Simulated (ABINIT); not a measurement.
# Input and output of a self-consistent single point for Mn3Ge (Fm-3m, 4 atoms in the cell) (ABINIT)

Method: LDA (PW92), norm-conserving pseudopotentials (PseudoDojo nc-sr-04 LDA standard) (plane waves; ABINIT).

Input as run:

```
# Mn3Ge, PseudoDojo nc-sr-04 LDA standard
pp_dirpath "./"
pseudos "Mn.upf, Ge.upf"
acell 7.6801303632 7.6801303632 7.6801303632
rprim
        -0.0000000000    0.7071067812    0.7071067812
         0.7071067812   -0.0000000000    0.7071067812
         0.7071067812    0.7071067812   -0.0000000000
natom 4
ntypat 2
znucl 25 32
typat 1 1 1 2
xcart
         2.7153361301    2.7153361301    2.7153361301
         8.1460083904    8.1460083904    8.1460083904
         5.4306722602    5.4306722602    5.4306722602
         0.0000000000    0.0000000000    0.0000000000
ecut 48
ixc 7
nsppol 2
spinat
      0 0 4
      0 0 4
      0 0 4
      0 0 0
occopt 3
tsmear 0.1 eV
nband 46
kptopt 1
ngkpt 5 5 5
nshiftk 1
shiftk 0 0 0
nstep 80
tolvrs 1.0e-10
prtwf 0
prtden 0
```

Output (repeated stretches shortened):

```
 Symmetries : space group Fm -3 m (#225); Bravais cF (face-center cubic)

 -outvars: echo values of preprocessed input variables --------
            acell      7.6801303632E+00  7.6801303632E+00  7.6801303632E+00 Bohr
             ecut      4.80000000E+01 Hartree
              ixc           7
         kptrlatt        5    0    0      0    5    0      0    0    5
          kptrlen      3.84006518E+01
            natom           4
            nband          46
            ngfft          48      48      48
             nkpt          10
           nspden           2
           nsppol           2
            nstep          80
             nsym          48
           ntypat           2
           occopt           3
            rprim     -0.0000000000E+00  7.0710678120E-01  7.0710678120E-01
                       7.0710678120E-01 -0.0000000000E+00  7.0710678120E-01
                       7.0710678120E-01  7.0710678120E-01 -0.0000000000E+00
          spgroup         225
           spinat      0.0000000000E+00  0.0000000000E+00  4.0000000000E+00
                       0.0000000000E+00  0.0000000000E+00  4.0000000000E+00
                       0.0000000000E+00  0.0000000000E+00  4.0000000000E+00
                       0.0000000000E+00  0.0000000000E+00  0.0000000000E+00
           tolvrs      1.00000000E-10
           tsmear      3.67493254E-03 Hartree
            typat      1  1  1  2
             xred      2.4999999999E-01  2.4999999999E-01  2.4999999999E-01
                       7.4999999999E-01  7.4999999999E-01  7.4999999999E-01
                       4.9999999999E-01  4.9999999999E-01  4.9999999999E-01
                      -6.3288818630E-12 -6.3288818630E-12 -6.3288818630E-12
            znucl       25.00000   32.00000

== DATASET  1 ==================================================================

 Exchange-correlation functional for the present dataset will be:
  LDA: Perdew-Wang 92 LSD fit to Ceperley-Alder data - ixc=7
 Citation for XC functional:
  J.P.Perdew and Y.Wang, PRB 45, 13244 (1992)

 Real(R)+Recip(G) space primitive vectors, cartesian coordinates (Bohr,Bohr^-1):
 R(1)=  0.0000000  5.4306723  5.4306723  G(1)= -0.0920696  0.0920696  0.0920696
 R(2)=  5.4306723  0.0000000  5.4306723  G(2)=  0.0920696 -0.0920696  0.0920696
 R(3)=  5.4306723  5.4306723  0.0000000  G(3)=  0.0920696  0.0920696 -0.0920696
 Unit cell volume ucvol=  3.2032496E+02 bohr^3
 Angles (23,13,12)=  6.00000000E+01  6.00000000E+01  6.00000000E+01 degrees

 getcut: wavevector=  0.0000  0.0000  0.0000  ngfft=  48  48  48
         ecut(hartree)=     48.000   => boxcut(ratio)=   2.00395

12 -1012 2 -1 1430                            pspcod,pspxc,lmax,lloc,mmax
     nproj     2     2     2

12 -1012 2 -1 1524                            pspcod,pspxc,lmax,lloc,mmax
     nproj     2     2     2

   4.67896236E+03                                ecore*ucvol(ha*bohr**3)

_setup2: Arith. and geom. avg. npw (full set) are    5086.088    5086.055
--- !BeginCycle
solver: {iscf: 7, nstep: 80, nline: 4, wfoptalg: 0, }
tolerances: {tolvrs: 1.00E-10, }
...

     iter   Etot(hartree)     deltaE(h) residm    vres2    magn
 ETOT  1  -415.01169842816    -4.15E+02 4.70E-01 4.86E+02 6.866
 ETOT  2  -412.44632707438     2.57E+00 9.77E-02 3.85E+04 3.060
 ETOT  3  -415.48525148812    -3.04E+00 1.17E-02 1.84E+03 6.491
 ETOT  4  -415.62869611268    -1.43E-01 8.95E-03 1.28E+02 5.569
 ETOT  5  -415.64185152482    -1.32E-02 3.08E-03 7.52E+01 4.364
 ETOT  6  -415.64727233280    -5.42E-03 4.29E-03 5.34E+01 3.853
   [... 22 lines left out ...]
 ETOT 29  -415.66399434612    -1.43E-09 4.47E-05 3.11E-07 1.096
 ETOT 30  -415.66399434621    -9.14E-11 7.28E-05 2.07E-09 1.096
 ETOT 31  -415.66399434621     3.87E-12 3.87E-05 2.68E-09 1.096
 ETOT 32  -415.66399434621     2.61E-12 6.46E-05 1.87E-10 1.096
 ETOT 33  -415.66399434622    -1.14E-11 3.31E-05 4.22E-12 1.096
 At SCF step   33       vres2   =  4.22E-12 < tolvrs=  1.00E-10 =>converged.

 Cartesian components of stress tensor (hartree/bohr^3)
  sigma(1 1)=  5.35212627E-04  sigma(3 2)=  0.00000000E+00
  sigma(2 2)=  5.35212627E-04  sigma(3 1)=  0.00000000E+00
  sigma(3 3)=  5.35212627E-04  sigma(2 1)=  0.00000000E+00

 Integrated electronic and magnetization densities in atomic spheres:
 Radius=ratsph(iatom), smearing ratsm=  0.0000. Diff(up-dn)=approximate z local magnetic moment.
 Atom    Radius    up_density   dn_density  Total(up+dn)  Diff(up-dn)
    1   2.00000     6.160912     6.886140     13.047052    -0.725228
    2   2.00000     6.160912     6.886140     13.047052    -0.725228
    3   2.00000     7.707292     5.279708     12.987000     2.427583
    4   2.00000     5.828896     5.796420     11.625316     0.032476
  Sum:             25.858012    24.848409     50.706421     1.009603
 Total magnetization (from the atomic spheres):             1.009603
 Total magnetization (exact up - dn):                       1.095647

 ----iterations are completed or convergence reached----

 reduced coordinates (array xred) for    4 atoms
       0.249999999994      0.249999999994      0.249999999994
       0.749999999994      0.749999999994      0.749999999994
       0.499999999994      0.499999999994      0.499999999994
      -0.000000000006     -0.000000000006     -0.000000000006
 cartesian forces (eV/Angstrom) at end:
    1     -0.00000000000000    -0.00000000000000    -0.00000000000000
    2     -0.00000000000000    -0.00000000000000    -0.00000000000000
    3     -0.00000000000000    -0.00000000000000    -0.00000000000000
    4     -0.00000000000000    -0.00000000000000    -0.00000000000000
 frms,max,avg= 0.0000000E+00 0.0000000E+00   0.000E+00  0.000E+00  0.000E+00 e/A
 length scales=  7.680130363200  7.680130363200  7.680130363200 bohr
              =  4.064149947205  4.064149947205  4.064149947205 angstroms
 Fermi (or HOMO) energy (hartree) =   0.43760   Average Vxc (hartree)=  -0.52065
 Magnetization (Bohr magneton)=  1.09564656E+00
 Total spin up =  3.00478233E+01   Total spin down =  2.89521767E+01
   [... lines left out ...]
   1.00000    1.00000    1.00000    1.00000    1.00000    1.00000    1.00000    1.00000
   1.00000    1.00000    1.00000    1.00000    1.00000    1.00000    1.00000    1.00000
   1.00000    1.00000    0.06314    0.06314    0.06314    0.00140    0.00140    0.00000
   0.00000    0.00000    0.00000    0.00000    0.00000    0.00000    0.00000    0.00000
   0.00000    0.00000    0.00000    0.00000    0.00000    0.00000
 prteigrs : prtvol=0 or 1, do not print more k-points.

--- !EnergyTerms
comment             : Components of total free energy in Hartree
kinetic             :  2.11367655876666E+02
hartree             :  9.09295964030440E+01
xc                  : -7.58896412216093E+01
Ewald energy        : -2.91715774790985E+02
psp_core            :  1.46069241261697E+01
local_psp           : -2.96136104069971E+02
non_local_psp       : -6.88226623650266E+01
internal            : -4.15660006041712E+02
'-kT*entropy'       : -3.98830450680890E-03
total_energy        : -4.15663994346219E+02
total_energy_eV     : -1.13107925069358E+04
band_energy         : -3.46004486449793E+01
...

-Cartesian components of stress tensor (GPa)         [Pressure= -1.5746E+01 GPa]
- sigma(1 1)=  1.57464965E+01  sigma(3 2)=  0.00000000E+00
- sigma(2 2)=  1.57464965E+01  sigma(3 1)=  0.00000000E+00
- sigma(3 3)=  1.57464965E+01  sigma(2 1)=  0.00000000E+00

 Calculation completed.
```

The run converged in 33 iterations.

The starting cell comes from a database of computed structures (which also holds hypothetical and non-ambient phases and stackings), without a prior relaxation at this level. Its lattice was rescaled by up to half a per cent. The magnetic order is the one reached from the typed start; others were not searched systematically. With a pressure of about -16 GPa the cell is away from its equilibrium volume at this level.

Cost on one core of a shared machine: roughly 8 min.
